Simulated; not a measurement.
Take InSb in the zinc blende structure (space group F-43m, No. 216) as the base.

```yaml
crystal:
  lattice:
    - [0.00000, 3.27863, 3.27863]
    - [3.27863, 0.00000, 3.27863]
    - [3.27863, 3.27863, 0.00000]
  atoms:
    - { symbol: Sb, position: [0.75000, 0.75000, 0.75000] }
    - { symbol: In, position: [0.00000, 0.00000, 0.00000] }
```

The other end (x = 1) is NbIn in the zinc blende structure (space group F-43m, No. 216; a hypothetical phase, not in the database extracts checked): 31.06 Å³/atom, gap zero; this end may not be an ambient phase.

The values are results of r2SCAN (PAW; 500 eV plane waves; no SOC), earlier PAW set, not measurements.

Before the change:

```
Quantity            Value
---------------  --------
Volume per atom  35.24 Å³
```

Modification: a fraction x = 0.333 of the Sb sites is given to Nb, ordered in a cell of 6 atoms (starting symmetry I-4m2) and fully relaxed.

Tabulated Pauling electronegativity and covalent radius: Sb 2.05, 1.39 Å; Nb 1.60, 1.64 Å.

Starting cell:

```
CELL_PARAMETERS angstrom
      0.00000    -3.23481    -3.23481
      0.00000    -3.23481     3.23481
     -9.70444     3.23481     0.00000
ATOMIC_POSITIONS crystal
  Sb 0.25000 0.75000 0.50000
  Nb 0.58333 0.08333 0.16667
  Sb 0.91667 0.41667 0.83333
  In 0.00000 0.00000 0.00000
  In 0.33333 0.33333 0.66667
  In 0.66667 0.66667 0.33333
```

Q: What does the calculation give for the mean first-shell distances after the change?

A: The mean first-shell distances comes out as Sb–In 2.847 Å (end compound 2.839 Å), Nb–In 2.815 Å (end compound 2.722 Å).

Q: What does the calculation give for the mixing energy after the change?

A: The mixing energy amounts to +0.14 eV/atom (to 0.01 eV only: unlike meshes or grids) (against an end that may be hypothetical).

Q: What happens to the volume per atom?

A: The volume per atom falls by 0.12 Å³ to 35.12 Å³.

These are small ordered cells, not random alloys; other orderings at the same x differ. With Sb present, leaving out spin-orbit coupling can change the band edges. Whether these cells are dynamically stable was not tested. The final runs are not spin-polarised. NbIn has a high density of states at the Fermi level and may be magnetic at this level. Gaps under 0.05 eV, about the width of the smearing, are given as zero. A zero or small gap of NbIn3Sb2 and InSb can be the functional's error rather than a property of the material.
